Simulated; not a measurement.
Take MgTe in the zinc blende structure (space group F-43m, No. 216; a = 6.439 Å) as the base. Axes: x, y, z lie along the cube axes.

Method: PBEsol (PAW; 420 eV plane waves; spin-orbit coupling left out).

Before the change:

```
Item                Result
-------------  -----------
Pressure         -0.01 GPa
Gap character  direct at Γ
Band gap           2.35 eV
```

Modification: biaxial strain +1.00 %, plane normal [001], relaxed out of plane (Cartesian); in-plane vectors clamped, the third vector and the atoms free.

Problem. How does this affect the pressure, gap character and band gap?

Solution. The pressure (mean of the normal stresses, compression positive) decreases by 0.20 GPa to -0.21 GPa; the gap character is still direct at Γ; the band gap decreases by 0.07 eV, from 2.35 eV to 2.28 eV.

Spin-orbit coupling, missing from the scalar runs, can matter with Te. No phonon test of stability was made. Labels are those of the standard path for the cell's own space group.
